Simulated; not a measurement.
Start from boron in a hypothetical four-atom structure, not its ordinary icosahedral form (space group Cmce, No. 64; a = 2.925 Å, b = 5.306 Å, c = 3.249 Å). Axes: x, y, z lie along a, b, c of the conventional cell.

Computed with PBEsol, PAW, 420 eV (spin-orbit coupling left out).

One change was made to it. Results:

The energy rises by 21 meV/atom; the pressure goes from zero to -7.9 GPa; the largest internal atomic displacement amounts to 0.005 Å.

### Question
What was done to the base?
A) uniaxial strain ε_xx = +1.34 %
B) strain tensor (xx, yy, zz, yz, xz, xy) = (+1.41, +1.71, +0.23, +1.15, −2.08, +0.21) %
C) uniaxial strain ε_xx = +2.44 %
D) strain tensor (xx, yy, zz, yz, xz, xy) = (+0.94, −1.08, −0.70, −0.30, −0.04, +0.50) %

### Answer
B, strain tensor (xx, yy, zz, yz, xz, xy) = (+1.41, +1.71, +0.23, +1.15, −2.08, +0.21) %. For comparison, the energy relative to the base in the other runs: uniaxial strain ε_xx = +1.34 % gives +2.0 meV/atom; uniaxial strain ε_xx = +2.44 % gives +6.5 meV/atom; strain tensor (xx, yy, zz, yz, xz, xy) = (+0.94, −1.08, −0.70, −0.30, −0.04, +0.50) % gives +3.4 meV/atom.

For a metal this mesh is rough: anisotropic stresses are uncertain by several tenths of a GPa, and small strain energies follow. Relaxations can't break the symmetry they start with, and stability was not tested.
